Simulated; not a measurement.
Functionals compared on a Cu slab with (111) faces (7 atoms a cell, 7 planes), at the in-plane lattice given, in the program (plane waves, PAW). The structure was relaxed with PBE; the other rows are single points on it. Cutoff 420 eV (500 eV for r2SCAN).

End structure:

```xyz
7
Lattice="2.5527 0.0000 0.0000 1.2763 2.2107 0.0000 0.0000 0.0000 30.0000" Properties=species:S:1:pos:R:3 pbc="T T T"
Cu     2.5527     1.4738     7.9618
Cu     0.0000     0.0000    10.0475
Cu     1.2763     0.7369    12.1475
Cu     2.5527     1.4738    14.2527
Cu     0.0000     0.0000    16.3579
Cu     1.2763     0.7369    18.4579
Cu     2.5527     1.4738    20.5436
```

Set-up: 7 atoms; mesh 15x15x1; 0.1 eV smearing; dipole correction on; all atoms relaxed; symmetry of the start imposed; no spin, no spin-orbit, no U.

```csv
functional,work function of the top face (eV),rough cost of the single point
PBE,4.81,–
r2SCAN,…,roughly 3 core-minutes
```

Q: Complete the blanks.

A: 
- r2SCAN, work function of the top face (eV): 4.84

The program is an electronic-structure code.
